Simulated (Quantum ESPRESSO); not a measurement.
**Variants of one calculation on Sb5O7F (C2/m, 26 atoms in the cell)**

```
Sb5O7F
1.0
    9.83278    -2.08173     0.00000
    9.83278     2.08173     0.00000
   -6.14633     0.00000    12.44079
Sb O F
10 14 2
Cartesian
  5.02444   0.00000   8.18256
  8.49479   0.00000   4.25823
 14.75288   0.00000   5.47246
 -1.23365   0.00000   6.96834
  3.72186   0.00000   1.36699
  9.79737   0.00000  11.07380
  2.62809   0.00000  10.83618
 10.89115   0.00000   1.60461
 11.23374   0.00000   8.01597
  2.28549   0.00000   4.42482
 14.68465   0.00000   7.55703
 -1.16541   0.00000   4.88376
  4.66927   0.00000   6.18158
  8.84997   0.00000   6.25921
  4.02059   0.00000   3.44560
  9.49865   0.00000   8.99519
  3.12056   0.00000   8.84503
 10.39867   0.00000   3.59576
 12.88780   0.00000   1.57712
  0.63143   0.00000  10.86367
 12.80379   0.00000   5.13419
  0.71545   0.00000   7.30660
 11.85223   0.00000  10.25022
  1.66700   0.00000   2.19057
 17.28917   0.00000   0.26909
 -3.76993   0.00000  12.17170
```

Base run A: Quantum ESPRESSO with PBEsol, GBRV 1.5 ultrasoft (PBESOL) pseudopotentials, self-consistent single point.

Its settings: ecutwfc = 40 Ry; ecutrho = 200 Ry; occupations = smearing; smearing = fd; degauss = 0.000734986 Ry; potentials = {Sb: sb_pbesol_v1.4.uspp.F.UPF, O: o_pbesol_v1.2.uspp.F.UPF, F: f_pbesol_v1.4.uspp.F.UPF}; K_POINTS = automatic 3 3 1 0 0 0; conv_thr = 1e-10 Ry; mixing_beta = 0.7.

The starting cell comes from a database of computed structures (which also holds hypothetical and non-ambient phases and stackings), without a prior relaxation at this level. Spin-orbit coupling is off.

ΔF is the free energy per atom less that of run A. A dash stands where there is no value to compare (another energy zero or no entropy term, no result, no spin, no clean gap, or a mesh too coarse for one). Total energies depend on the potentials, the functional and any Hubbard or dispersion term, so they are compared only between runs that share all of them.

Run A gave: pressure (GPa) -2.18; largest force (eV/Å) 0.302; gap on the mesh (eV) 3.008; k-points 4. The k-mesh is coarse for this cell's short repeat along y, so the energies, forces and gaps aren't shown to be converged with it. Changes of functional are compared at the same mesh.

Runs:
- B: nosym: default → true
- C: conv_thr: 1e-10 Ry → 7.3e-07 Ry
- D: K_POINTS: automatic 3 3 1 0 0 0 → automatic 2 2 1 0 0 0
- E: use_all_frac: default → true
- F: conv_thr: 1e-10 Ry → 1e-11 Ry
- G: pseudopotentials: {Sb: sb_pbesol_v1.4.uspp.F.UPF, O: o_pbesol_v1.2.uspp.F.UPF, F: f_pbesol_v1.4.uspp.F.UPF} → {Sb: sb_pbe_v1.4.uspp.F.UPF, O: o_pbe_v1.2.uspp.F.UPF, F: f_pbe_v1.4.uspp.F.UPF}; input_dft: default → vdw-df-ob86 [optB86b-vdW]
- H: mixing_beta: 0.7 → 0.3

What does run G change against A?

The pressure goes from -2.18 to -0.71 GPa, the largest force goes from 0.302 to 0.168 eV/Å and the gap on the mesh goes from 3.008 to 3.072 eV.

| run | ΔF (meV/atom) | pressure (GPa) | largest force (eV/Å) | gap on the mesh (eV) | k-points |
|---|---|---|---|---|---|
| A | 0.00 | -2.18 | 0.302 | 3.008 | 4 |
| B | 0.00 | -2.18 | 0.302 | 3.008 | 5 |
| C | 0.00 | -2.18 | 0.300 | 3.008 | 4 |
| D | -18.2 | -2.29 | 0.409 | 3.106 | 3 |
| E | 0.00 | -2.18 | 0.302 | 3.008 | 4 |
| F | 0.00 | -2.18 | 0.302 | 3.008 | 4 |
| G | – | -0.71 | 0.168 | 3.072 | 4 |
| H | 0.00 | -2.18 | 0.302 | 3.008 | 4 |
